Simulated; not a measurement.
The starting structures come from a database of crystals and need not be the phases stable at ambient conditions.

 Where the default PAW files enter, the runs use the earlier of the program's two default sets.

Data:

```
CELL_PARAMETERS angstrom
      4.83262     0.00000     0.00000
      0.00000     7.65129     0.00000
      0.00000     0.00000     4.83262
ATOMIC_POSITIONS crystal
  Te 0.02773 0.50000 0.97227
  Te 0.52773 0.25000 0.52773
  Te 0.97227 0.00000 0.02773
  Te 0.47227 0.75000 0.47227
  O  0.13926 0.68488 0.73979
  O  0.76021 0.43488 0.63926
  O  0.86074 0.18488 0.26021
  O  0.23979 0.93488 0.36074
  O  0.36074 0.56512 0.23979
  O  0.73979 0.81512 0.13926
  O  0.63926 0.06512 0.76021
  O  0.26021 0.31512 0.86074
```

Space group of this cell: P4_12_12. The cell is taken as given.

All values below come from r2SCAN (plane waves, PAW).

The current runs along the normal of the first two printed vectors; no spin-orbit coupling. Scaled by the factor s: the length along the current (ions clamped). Meshes 6×4×6 and 6×4 across the current in all rows.

| s | mean pressure (GPa) | slowest mid-gap decay constant κ (1/Å) |
|---|---|---|
| 0.97 | 4.6 | 0.433 |
| 1.00 | 0.3 | 0.416 |
| 1.03 | -3.4 | ? |

**Question.** Take the slope of the slowest mid-gap decay constant κ against ln s from the two given rows, extrapolate to s = 1.03, and say what the run there gives.

**Answer.** Slope = (0.433 − 0.416) / ln 0.97 = -0.558 1/Å. The line gives 0.416 + (-0.558) × ln 1.03 = 0.400 1/Å. The run gives 0.399 1/Å, which agrees with the line to within the rounding of the printed values.
